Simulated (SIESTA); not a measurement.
A self-consistent single point of Cr2O3 (R-3c, 20 atoms in the cell) with SIESTA.

Computed with LDA PW92, numerical atomic orbitals DZP, PseudoDojo LDA standard norm-conserving potentials (rewritten from UPF to PSML) in SIESTA.

The change in words: 1 x 2 x 1 supercell, mesh divided to match; kgrid.MonkhorstPack: 4 4 4 → 4 2 4. Reference geometry:
```yaml
crystal:
  lattice:
    - [2.48686, 1.43579, 4.47757]
    - [-2.48686, 1.43579, 4.47757]
    - [0.00000, -2.87158, 4.47757]
  atoms:
    - { symbol: Cr, position: [0.34985, 0.34985, 0.34985], spin: 3.0 }
    - { symbol: Cr, position: [0.65015, 0.65015, 0.65015], spin: 3.0 }
    - { symbol: Cr, position: [0.15015, 0.15015, 0.15015], spin: 3.0 }
    - { symbol: Cr, position: [0.84985, 0.84985, 0.84985], spin: 3.0 }
    - { symbol: O, position: [0.55170, 0.25000, 0.94830] }
    - { symbol: O, position: [0.44831, 0.75000, 0.05169] }
    - { symbol: O, position: [0.94830, 0.55170, 0.25000] }
    - { symbol: O, position: [0.05169, 0.44831, 0.75000] }
    - { symbol: O, position: [0.25000, 0.94830, 0.55170] }
    - { symbol: O, position: [0.75000, 0.05169, 0.44831] }
```
(The spins are starting values, not results.)

Reference input (self-consistent single point, DFT, LDA PW92, numerical atomic orbitals DZP, PseudoDojo LDA standard norm-conserving potentials (rewritten from UPF to PSML)): XC.functional = LDA; XC.authors = PW92; potentials = PseudoDojo LDA standard; PAO.BasisSize = DZP; PAO.EnergyShift = 0.01 Ry; MeshCutoff = 300 Ry; kgrid.MonkhorstPack = 4 4 4; OccupationFunction = FD; ElectronicTemperature = 0.1 eV; Spin = polarized; MaxSCFIterations = 150; SCF.Mixer.Method = Broyden. This run's input differs from it in these lines:

```diff
@@ -4,3 +4,3 @@
 
-NumberOfAtoms                10
+NumberOfAtoms                20
 NumberOfSpecies              2
@@ -13,3 +13,3 @@
      2.486859000    1.435788000    4.477565000
-    -2.486859000    1.435788000    4.477565000
+    -4.973718000    2.871576000    8.955130000
      0.000000000   -2.871578000    4.477565000
@@ -19,11 +19,21 @@
      0.000000000   -0.000000700    4.699428346  1
+    -2.486859000    1.435787300    9.176993346  1
     -0.000000000   -0.000001300    8.733266654  1
+    -2.486859000    1.435786700   13.210831654  1
     -0.000000000   -0.000000300    2.016919154  1
+    -2.486859000    1.435787700    6.494484154  1
     -0.000000000   -0.000001700   11.415775846  1
+    -2.486859000    1.435786300   15.893340846  1
      0.750272926   -1.572067715    7.835738750  2
+    -1.736586074   -0.136279715   12.313303750  2
     -0.750272926    1.572065715    5.596956250  2
-     0.986313148    1.435787500    7.835738750  2
-    -0.986313148   -1.435789500    5.596956250  2
-    -1.736586074    0.136276715    7.835738750  2
-     1.736586074   -0.136278715    5.596956250  2
+    -3.237131926    3.007853715   10.074521250  2
+     0.986310661    1.435788936    7.835743228  2
+    -1.500548339    2.871576936   12.313308228  2
+    -0.986310661   -1.435790936    5.596951772  2
+    -3.473169661   -0.000002936   10.074516772  2
+    -1.736583587    0.136275279    7.835734272  2
+    -4.223442587    1.572063279   12.313299272  2
+     1.736583587   -0.136277279    5.596960728  2
+    -0.750275413    1.299510721   10.074525728  2
 %endblock AtomicCoordinatesAndAtomicSpecies
@@ -37,3 +47,3 @@
     4   0   0  0.0
-    0   4   0  0.0
+    0   2   0  0.0
     0   0   4  0.0
@@ -48,8 +58,18 @@
   4 +3.00
-  5 +0.00
-  6 +0.00
-  7 +0.00
-  8 +0.00
+  5 +3.00
+  6 +3.00
+  7 +3.00
+  8 +3.00
   9 +0.00
   10 +0.00
+  11 +0.00
+  12 +0.00
+  13 +0.00
+  14 +0.00
+  15 +0.00
+  16 +0.00
+  17 +0.00
+  18 +0.00
+  19 +0.00
+  20 +0.00
 %endblock DM.InitSpin
```

Output, abridged:

```
        iscf     Eharris(eV)        E_KS(eV)     FreeEng(eV)     dDmax    Ef(eV) dHmax(eV)
   scf:    1   -24271.294037   -24599.973643   -24600.447278  0.571159  0.889405 24.209610
     spin moment: {S} , |S| = {        0.0        0.0   16.67894 }    16.67894
   scf:    2   -24759.349185   -24685.999657   -24686.492376  0.186326 -0.498285 16.128301
     spin moment: {S} , |S| = {        0.0        0.0   18.31609 }    18.31609
   scf:    3   -24748.025876   -24748.973029   -24749.437778  0.306548 -3.289377  2.945086
     spin moment: {S} , |S| = {        0.0        0.0   21.16690 }    21.16690
   [... lines left out ...]
     spin moment: {S} , |S| = {        0.0        0.0   23.87914 }    23.87914
   scf:   15   -24752.913655   -24752.913738   -24752.970382  0.000041 -3.582664  0.001122
     spin moment: {S} , |S| = {        0.0        0.0   23.87890 }    23.87890
   scf:   16   -24752.913630   -24752.913684   -24752.970383  0.000025 -3.582624  0.000590
     spin moment: {S} , |S| = {        0.0        0.0   23.87874 }    23.87874
   scf:   17   -24752.913670   -24752.913677   -24752.970384  0.000010 -3.582593  0.000380
     spin moment: {S} , |S| = {        0.0        0.0   23.87872 }    23.87872
SCF Convergence by DM+H criterion
max |DM_out - DM_in|         :     0.0000096733
max |H_out - H_in|      (eV) :     0.0003797472
SCF cycle converged after 17 iterations

Using DM_out to compute the final energy and forces

siesta: E_KS(eV) =           -24752.9137

siesta: E_KS - E_eggbox =    -24752.9137

siesta: Atomic forces (eV/Ang):
     1    0.003066   -0.002114    0.151928
     2    0.003066   -0.002114    0.151928
     3   -0.003066    0.002114   -0.151928
   [... 17 lines left out ...]
   Tot   -0.000000   -0.000000   -0.000000
   Max    0.151928
   Res    0.085388    sqrt( Sum f_i^2 / 3N )
   Max    0.151928    constrained

Stress tensor Voigt[x,y,z,yz,xz,xy] (kbar):       90.54       90.14       83.37        0.10        0.09       -0.01
(Free)E + p*V (eV/cell)   -24763.5099
Target enthalpy (eV/cell)   -24752.9704

   [... lines left out ...]
siesta: FreeEng =    -24752.970384
siesta: Cell volume =        191.851336 Ang**3
siesta:         -88.01734520        -97.22577167  kBar
   [... lines left out ...]
    13    -0.525363    6.525363   -0.032168  O
    14    -0.525363    6.525363   -0.032168  O
    15    -0.525363    6.525363   -0.032168  O
    16    -0.525363    6.525363   -0.032168  O
    17    -0.525355    6.525355   -0.032159  O
    18    -0.525355    6.525355   -0.032159  O
    19    -0.525355    6.525355   -0.032159  O
    20    -0.525355    6.525355   -0.032159  O
 Total     0.000000               23.878722
```

The run converged in 17 iterations. Against the reference run the free energy hardly moves (within 1 meV/atom), the pressure hardly changes (-8.83 to -8.80 GPa), the largest force goes from 0.147 to 0.152 eV/Å, the gap on the mesh moves little (0.368 to 0.367 eV) and the size of the net moment stays at 1.19 μB/atom. Both cells describe the same crystal with equivalent k-points, so these small changes are numerical: the real-space mesh is 48 × 90 × 48 here against 48 × 48 × 48 in the reference, slightly coarser along the doubled axis.

The starting cell comes from a database of computed structures (which also holds hypothetical and non-ambient phases and stackings), without a prior relaxation at this level. Its lattice was rescaled by a random factor within 2.5 % of one. The magnetic order is ferromagnetic, with all Cr moments parallel, as in the typed start. Real Cr2O3 is antiferromagnetic in its ground state, so the gap, moment, forces and pressure here belong to another magnetic state. Values carry the incompleteness of an atom-centred basis. With a pressure of about -9 GPa the cell is away from its equilibrium volume at this level.

Cost on one core of a shared machine: roughly 2 min.
